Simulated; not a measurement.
**LiNbO3: response to strain**

Base system: LiNbO3 (space group R-3, No. 148).

```
CELL_PARAMETERS angstrom
      2.59760     1.49972     4.72631
     -2.59760     1.49972     4.72631
      0.00000    -2.99945     4.72631
ATOMIC_POSITIONS crystal
  Li 0.35682 0.35682 0.35682
  Li 0.64318 0.64318 0.64318
  Nb 0.14446 0.14446 0.14446
  Nb 0.85554 0.85554 0.85554
  O  0.21570 0.56109 0.95688
  O  0.78430 0.43891 0.04312
  O  0.56109 0.95688 0.21570
  O  0.43891 0.04312 0.78430
  O  0.95688 0.21570 0.56109
  O  0.04312 0.78430 0.43891
```

Cartesian axes are those of the cell as printed.

Strains are applied to the cell and any free atomic positions relax; under biaxial strain the out-of-plane vector relaxes too.

Calculations: plane-wave PAW DFT at the PBEsol level (unnamed code 420 eV), no spin-orbit coupling.

Candidates:
(a) biaxial strain +1.41 %, plane normal [001], relaxed out of plane
(b) uniaxial strain ε_xx = −3.22 %
(c) isotropic strain +0.94 %

For the base:

| Item | Result |
|---|---|
| Band gap | 3.98 eV |

**Question.** Order them by band gap, highest first.

**Answer.** (c) isotropic strain +0.94 % (3.98 eV), (a) biaxial strain +1.41 %, plane normal [001], relaxed out of plane (3.95 eV), (b) uniaxial strain ε_xx = −3.22 % (3.89 eV)

Whether these cells are dynamically stable was not tested.
